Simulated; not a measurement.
Take Ag in the fcc (Cu type) structure (space group Fm-3m, No. 225; a = 4.149 Å) as the base. Axes: x, y, z lie along the cube axes.

All numbers come from plane-wave PAW DFT at the PBE level (unnamed code 420 eV), no SOC.

Before the change:

```
Item                            Result
-----------------------------  -------
Pressure                       0.0 GPa
Shortest interatomic distance  2.933 Å
```

It is then changed as follows: tensile biaxial strain of 1.24 % in the plane normal to [110], as in epitaxy on a mismatched substrate; the out-of-plane cell vector and the atoms relax.

Question: What does the calculation give for the pressure, shortest interatomic distance and energy relative to the base after the change?

Answer: The pressure (mean of the normal stresses, compression positive) goes from zero to -0.9 GPa; the shortest interatomic distance decreases by 0.040 Å (2.933 Å → 2.893 Å); the energy rises by 1.7 meV/atom.

A biaxial case was relaxed in a doubled cell and then solved in the primitive one. Without a gap, meshes like the base's 19×19×19 leave anisotropic stresses uncertain by several tenths of a GPa, and small strain energies with them. Stability against distortions was not tested.
